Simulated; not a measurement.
```
CELL_PARAMETERS angstrom
      4.71731     0.00000     0.03161
      0.00000     4.71731     0.00000
      0.02096     0.00000     3.12851
ATOMIC_POSITIONS crystal
  Zn 0.00000 0.00000 0.00000
  Zn 0.50000 0.50000 0.50000
  F  0.30377 0.30390 0.00148
  F  0.80377 0.19610 0.50148
  F  0.19623 0.80390 0.49852
  F  0.69623 0.69610 0.99852
```

No spin polarisation.

Calculations: plane-wave PAW DFT at the PBEsol level (unnamed code 420 eV), no spin-orbit coupling. k-mesh 7×7×11 (Γ-centred); smearing 0.05 eV (Fermi–Dirac).

Predict the band gap and gap character.

Band gap: 3.45 eV
Gap character: direct at Γ

The cells carry an imposed strain or load. Stability against distortions was not tested. The cell was made from ZnF2 in the rutile structure (space group P4_2/mnm, No. 136) by this change: tensor shear ε_xz = +0.67 %.
